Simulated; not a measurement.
The parent structure is Mg₂Sn (space group Fm-3m, No. 225; a = 6.8176 Å; relaxed with 0.1 eV smearing). Axes: x, y, z lie along the cube axes.

Level of theory: PBE (PAW; 420 eV plane waves; no spin-orbit coupling).

Modification: the cell is stretched by 2.50 % along z with no lateral relaxation; the atoms relax in the strained cell.

Question: Predict the stress tensor and what it implies for the stiffness.

Answer: Stress of the strained cell less that of the base (GPa, compression positive):
```
   -0.6     0.0     0.0
    0.0    -0.6     0.0
    0.0     0.0    -1.7
```

Then −Δσ_ii/ε with ε = 0.0250 gives secant stiffness values (nonlinear terms included at this strain): C33 ≈ 66 GPa, C13 ≈ 23 GPa and C23 ≈ 23 GPa.

No phonon test of stability was made.
